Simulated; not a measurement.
Run on a (100) slab of Cd (cut from a parent of space group no. 194; 4 atoms in the cell): relaxation of the atoms.

Method: PBE (plane waves, PAW).

The change in words: atoms moved at random; scf.convergence.dr2_threshold: default (1e-07 eV) → 0.001 eV; relax: default → atoms; relax.f_tol: default → 0.03 eV/Å. Reference geometry:
```xyz
4
Lattice="2.9585 0.0000 0.0000 0.0000 5.8859 0.0000 0.0000 0.0000 19.4161" Properties=species:S:1:pos:R:3 pbc="T T T"
Cd     1.5311     1.3930     8.0447
Cd    -0.0034     4.4263     8.9359
Cd     0.0453     1.4519    10.4795
Cd     1.3854     4.5006    11.3721
```

Reference input (self-consistent single point, DFT, PBE, plane waves, default PAW files): kpoints.mp_grid.grid = 8 4 1; hamiltonian.xc = pbe; hamiltonian.pseudopotentials = {kind: paw} (the program's default PAW files); scf.occupations.method = gaussian; scf.occupations.width = 0.01 Ry. This run's input differs from it in these lines:

Input:
```diff
@@ -7,6 +7,6 @@
   atoms:
-    - { symbol: Cd, position: [0.517546, 0.236673, 0.414333] }
-    - { symbol: Cd, position: [-0.001136, 0.752008, 0.460232] }
-    - { symbol: Cd, position: [0.015298, 0.246675, 0.539730] }
-    - { symbol: Cd, position: [0.468292, 0.764644, 0.585704] }
+    - { symbol: Cd, position: [0.507863, 0.241524, 0.414316] }
+    - { symbol: Cd, position: [0.007725, 0.744211, 0.460998] }
+    - { symbol: Cd, position: [0.013407, 0.247939, 0.538654] }
+    - { symbol: Cd, position: [0.471005, 0.766326, 0.586030] }
 kpoints:
@@ -22,2 +22,6 @@
     width: 0.01 Ry
+  convergence:
+    dr2_threshold: 1.0e-03 eV
+relax:
+  f_tol: 0.03
 output:
```

Output, abridged:

```
   [... SCF lines of the steps left out ...]
relax step   1: F+E_penalty+E_count = -33016.61055837 eV  Δ(F+E_penalty+E_count) = +0.000e0 eV  max|allowed force component| = 1.152e0 eV/Å  Δτ_max = 0.0000 Å  (6 SCF iters, accepted)
relax step   2: F+E_penalty+E_count = -33016.96137001 eV  Δ(F+E_penalty+E_count) = -3.508e-1 eV  max|allowed force component| = 3.213e-1 eV/Å  Δτ_max = 0.1947 Å  (4 SCF iters, accepted)
relax step   3: F+E_penalty+E_count = -33017.02956410 eV  Δ(F+E_penalty+E_count) = -6.819e-2 eV  max|allowed force component| = 1.166e-1 eV/Å  Δτ_max = 0.2000 Å  (4 SCF iters, accepted)
   [... lines left out ...]
relax step   6: F+E_penalty+E_count = -33017.05740818 eV  Δ(F+E_penalty+E_count) = -1.776e-3 eV  max|allowed force component| = 1.164e-2 eV/Å  Δτ_max = 0.0951 Å  (3 SCF iters, accepted)
relax step   7: F+E_penalty+E_count = -33017.05785036 eV  Δ(F+E_penalty+E_count) = -4.422e-4 eV  max|allowed force component| = 8.648e-3 eV/Å  Δτ_max = 0.0456 Å  (2 SCF iters, accepted)
relax step   8: F+E_penalty+E_count = -33017.05822357 eV  Δ(F+E_penalty+E_count) = -3.732e-4 eV  max|allowed force component| = 7.857e-3 eV/Å  Δτ_max = 0.0320 Å  (2 SCF iters, accepted)
solved again in the potential of the output density, not every published eigenvalue holds within its bar: 128 eigenvalues moved, the lowest at band 17 …
Stability not checked: this state was not tested for a lower state beside it, because too few of the mixer's solves of this state at the end of the SCF gave a …
Free energy (F): -33017.058224 eV
Internal energy: -33017.035120 eV  (E = F + TS)
E sigma→0 (E₀):  -33017.046672 eV
Entropy (-TS):   -0.023103 eV (-5.776 meV/atom)
Fermi energy:    0.832301 eV
--- Forces (eV/Å), atoms counted from 1 ---
  atom   1  Cd    -0.00013947    -0.00745571     0.00566512
   [... lines left out ...]
  atoms:
    - { symbol: Cd, position: [0.49983463796852623, 0.18374227338221988, 0.42474781592424643] }
    - { symbol: Cd, position: [-5.989635606618588e-5, 0.6844986293059069, 0.42798615066124523] }
    - { symbol: Cd, position: [-0.0004687127446702614, 0.3155537928125411, 0.5719826692673985] }
    - { symbol: Cd, position: [0.5006939711322101, 0.816205304499332, 0.5752813641471097] }
```

The run converged. In this very thin slab, the four atomic planes merged in pairs into two nearly flat layers, with the cell held fixed, so the result doesn't describe the (100) surface of thick Cd.  The full log also holds: “iter 4 did not close the SCF: its close was put off for the readings that it lacked (scf_convergence_deferred on its scf_iter line)”. The full log also holds: “iter 5 did not close the SCF: its close was put off for the readings that it lacked (scf_convergence_deferred on its scf_iter line)”.

Summary of the result:
```
Item                                                     Result
-----------------------------------------------  --------------
Free energy E − TS (on the zero of these files)  -33017.0582 eV
Fermi level (on the code's own zero)                    0.83 eV
Pressure averaged over the cell with its vacuum       -1.01 GPa
Largest force (vector length)                        0.010 eV/Å
Relaxation steps                                              8
```

The starting cell comes from a database of computed structures (which also holds hypothetical and non-ambient phases and stackings), without a prior relaxation at this level. The slab is cut from that crystal, and its faces start unrelaxed. Its atoms were displaced at random. For this run, on top of that: atoms moved at random.

Cost on one core of a shared machine: roughly 80 s.
